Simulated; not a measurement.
The parent structure is GaP in the zinc blende structure (space group F-43m, No. 216; a = 5.5060 Å).

Modification: cell and atoms relaxed at a pressure of 22.5 GPa.

Levels (PAW): PBE (420 eV, without spin-orbit coupling); r2SCAN (500 eV, scalar-relativistic without spin-orbit coupling); HSE06 (420 eV, no SOC); PBE+SOC (420 eV, spin-orbit coupling included).

One geometry, relaxed with PBE, under each level:

Notes on the quantities. hole mass: degenerate bands, along [100].

The valence-band top lists the three highest levels at Γ (Kramers pairs under SOC), from the VBM.

```csv
level,band gap,lowest conduction level above the VBM at special points,valence-band top at Γ,electron mass,hole mass,pressure
PBE,1.24 eV,X 1.27 eV; K 1.96 eV; U 1.96 eV; L 2.16 eV,"0.00, 0.00, 0.00 eV","1.4 mₑ along k, 0.22 mₑ across (off the special points)","0.17, 0.31, 0.31 mₑ (at Γ)",22.49 GPa
r2SCAN,1.50 eV,X 1.53 eV; K 2.24 eV; U 2.24 eV; L 2.56 eV,–,"1.4 mₑ along k, 0.21 mₑ across (off the special points)","0.18, 0.30, 0.30 mₑ (at Γ)",20.10 GPa
HSE06,(withheld),(withheld),–,–,–,–
PBE+SOC,1.21 eV,X 1.24 eV; K 1.92 eV; U 1.92 eV; L 2.13 eV,"0.00, 0.00, -0.09 eV","1.4 mₑ along k, 0.22 mₑ across (off the special points)","0.19, 0.31 mₑ (at Γ)",22.47 GPa
```

Q: Give the withheld HSE06 results.

A: 
- HSE06, band gap: 1.90 eV
- HSE06, lowest conduction level above the VBM at special points: X 1.90 eV; K 2.68 eV; U 2.68 eV; Γ 4.26 eV

Single points use the geometry relaxed with PBE. Their cutoffs differ, which shifts pressures a little. The hybrid gap is the one at X: the minimum just off X that the other levels find was not sampled, so it is an upper bound. No HSE06 level is listed at L. The spin-orbit shifts are approximate. Load acts through the strain it causes; cell and atoms are relaxed under it. Masses are band curvatures over ±0.01 Å⁻¹ around the edge. Along k means along the line from Γ to the band edge. Stability against distortions was not tested. Tetrahedral semiconductors of this kind turn to denser phases somewhere between about 1 and 50 GPa; those were not computed, so compressed cells here can lie past the real transition.
